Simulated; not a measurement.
**GaP: energy against strain**

GaP (zinc blende, F-43m, 19.589 Å³/atom at rest, cube axes along x, y and z) under a strain ε along a cube axis (axis z), the other axes held. LDA in a plane-wave DFT program (PAW, default set), 420 eV, 11×11×11 Γ-centred mesh, Fermi-Dirac smearing 0.05 eV; ions are relaxed within the symmetry of each cell.

Here s stands for strain and y for E less E0.

| strain (%) | E less E0 (meV/atom) |
|---|---|
| -1.50 | 1.97 |
| -1.00 | 0.87 |
| -0.50 | 0.22 |
| 0.00 | 0.00 |
| 0.50 | 0.22 |
| 1.00 | 0.87 |
| 1.50 | 1.95 |
| 3.00 | ? |

The 7 complete rows are fitted with a parabola, y against s. Least squares gives y = 0.001 - 0.0043·s + 0.8705·s². Residuals (row less fit): 0.004, -0.006, -0.001, -0.001, 0.004, 0.003, -0.003; standard error 0.004 (degrees of freedom: 4). Twice the quadratic coefficient over the volume, 2 × 0.8705 meV × 10⁴ × 0.1602 / 19.589 Å³, is the elastic constant C11 = 142 ± 0.3 GPa.

**Question.** Estimate the missing y (s = 3.00); what did the run itself give?

**Answer.** y = 0.001 - 0.0043 × 3.0 + 0.8705 × 3.0² = 7.823 meV/atom. The calculation gives 7.68 meV/atom, 0.143 meV/atom below the prediction (1.9 % of the range of y in the table). The row lies outside the fitted rows, so this is an extrapolation. The fitted rows scatter only by rounding.

One order more, fitted to all 13 runs of the series, follows each within 0.01, so the miss is the next term of a smooth law. Rows are the converged runs of the series near zero and its far end; series whose fitted rows scatter by over a few per cent of the range, as at a crossing or softening among them, aren't shown in this form. Most that stay on the fit to the last digits aren't either.
